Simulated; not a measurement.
```xyz
2
Lattice="11.0000 0.0000 0.0000 0.0000 11.0000 0.0000 0.0000 0.0000 3.3431" Properties=species:S:1:pos:R:3 pbc="T T T"
Li     5.5000     5.5000     0.0000
H      5.5000     5.5000     1.6716
```

These are PBE+D3(BJ) (plane waves to 420 eV, PAW) values and carry that method's errors. Mesh 1×1×64. No spin polarisation. Periodic along z alone, with about 11 Å of vacuum beside it. A hypothetical model. Only distortions within the start's symmetry and period were free. Pairing along the axis is among the distortions not tried.

### Question
Tabulate the highest filled and two lowest empty levels along the axis, from the valence top. Put a dash for levels within 1 eV of the vacuum level or above it.

### Answer
| k (2π/c) | v1 (eV) | c1 (eV) | c2 (eV) |
|---|---|---|---|
| 0.000 | -0.06 | – | – |
| 0.042 | -0.06 | – | – |
| 0.083 | -0.06 | – | – |
| 0.125 | -0.05 | – | – |
| 0.167 | -0.04 | – | – |
| 0.208 | -0.03 | – | – |
| 0.250 | -0.03 | – | – |
| 0.292 | -0.02 | – | – |
| 0.333 | -0.01 | – | – |
| 0.375 | -0.01 | – | – |
| 0.417 | 0.00 | – | – |
| 0.458 | 0.00 | – | – |
| 0.500 | 0.00 | – | – |
A dash stands for levels within 1 eV of the vacuum level or above it.
